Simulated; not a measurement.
Start of a relaxation of La 2H (hh) (in a parent form that need not be the stable one):

```
CELL_PARAMETERS angstrom
      3.74059     0.00000     0.00000
     -1.87030     3.23945     0.00000
      0.00000     0.00000     6.10837
ATOMIC_POSITIONS crystal
  La 0.00000 0.00000 0.00000
  La 0.33333 0.66667 0.50000
```

Method: PBE (plane waves to 420 eV, PAW). No spin–orbit coupling. Its k-point mesh 27×27×24, Fermi–Dirac width 0.1 eV.

Held fixed: nothing of the cell; free forces relaxed under 0.01 eV/Å.

Q: What does it relax into, and how much energy is released?

A: The energy falls by 0.003 eV, and the end has space group P6_3/mmc, which the start had and the run cannot lower.

```
CELL_PARAMETERS angstrom
      3.78232     0.00000     0.00000
     -1.89116     3.27559     0.00000
      0.00000     0.00000     6.09966
ATOMIC_POSITIONS crystal
  La 0.00000 0.00000 0.00000
  La 0.33333 0.66667 0.50000
```
